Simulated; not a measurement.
A stack in vacuum: WSe2 (3×3) on GaSe (√7×√7), twisted by 199.1° (WSe2 trigonal-prismatic (1H); layers strained to one cell).

Method: PBE+D3(BJ) (plane waves to 420 eV, PAW). Scalar-relativistic, without spin–orbit coupling; with elements this heavy it can move edges by tenths of an eV. Its k-point mesh 3×3×1, Fermi–Dirac width 0.01 eV. A dipole correction is on.

Problem. Predict its spacing, binding, gap and band alignment.

Solution. 
```
Quantity                                                                                                          Result
---------------------------------------------------------------------------------------------------  -------------------
gap between facing atomic planes                                                                                  3.35 Å
step of the vacuum level across the stack (top less bottom)                                                     -0.02 eV
in-plane strain of WSe2 against the same sheet relaxed alone                                                      +1.2 %
interaction energy of the frozen layers                                                                     -21.1 meV/Å²
interaction energy without the D3 term at this geometry                                                      +4.3 meV/Å²
PBE gap over the mesh and listed points off it                                                                   1.45 eV
valence and conduction edges under the vacuum level of the lower face                                   5.14 and 3.69 eV
valence and conduction offsets, upper less lower, from the shift of the potential inside the sheets   +0.71 and +0.19 eV
pair of offsets from the separate layers' vacuum levels                                               +0.71 and +0.19 eV
alignment                                                                                            type II (staggered)
```
